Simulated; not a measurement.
Take AlAs in the zinc blende structure (space group F-43m, No. 216; a = 5.728 Å) as the base. Axes: x, y, z lie along the cube axes.

Computed with PBE, scalar-relativistic without spin-orbit coupling, earlier PAW set.

Strains are applied to the cell and any free atomic positions relax; under biaxial strain the out-of-plane vector relaxes too.

One change was made to it. Results:

| quantity | base | after |
|---|---|---|
| shortest interatomic distance | 2.480 Å | 2.458 Å |
| band gap | 1.50 eV | 1.01 eV |
| energy relative to the base (free energy F) | 0 meV/atom | +17 meV/atom |

**Question.** What was done to the base?
A. biaxial strain −4.90 %, plane normal [001], relaxed out of plane
B. biaxial strain −4.64 %, plane normal [111], relaxed out of plane
C. isotropic strain +2.38 %
D. tensor shear ε_xz = −3.35 %

**Answer.** D, tensor shear ε_xz = −3.35 %. For comparison, the energy relative to the base in the other runs: biaxial strain −4.90 %, plane normal [001], relaxed out of plane gives +42 meV/atom; biaxial strain −4.64 %, plane normal [111], relaxed out of plane gives +52 meV/atom; isotropic strain +2.38 % gives +23 meV/atom.

No phonon test of stability was made.
